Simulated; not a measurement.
The reference is Rb2O in the anti-CdI2 type structure (space group P-3m1, No. 164; a = 4.1985 Å, c = 5.8337 Å; a hypothetical phase, not in the database extracts checked).

Calculations: PBE-D3(BJ), no spin-orbit coupling.

For the base:

The c/a ratio is 1.389 and the volume per atom comes out as 29.69 Å³. The smallest direct gap is 0.91 eV. The gap character is indirect, M → Γ.

Perturbation: a hydrostatic pressure of 30 GPa.

How does this affect the c/a ratio, volume per atom, smallest direct gap and gap character?

The c/a ratio decreases by 0.5850 (1.389 → 0.805); the volume per atom drops by 13.545 Å³, from 29.69 Å³ to 16.14 Å³; the smallest direct gap grows by 1.34 eV to 2.25 eV; the gap character goes from indirect, M → Γ to indirect, K → M.

From pressure 30 GPa on, the axis ratios lie over 15 % from the base's, so the cell there is far from its starting form. Load acts through the strain it causes; cell and atoms are relaxed under it. No phonon test of stability was made. Competing high-pressure phases were not computed.
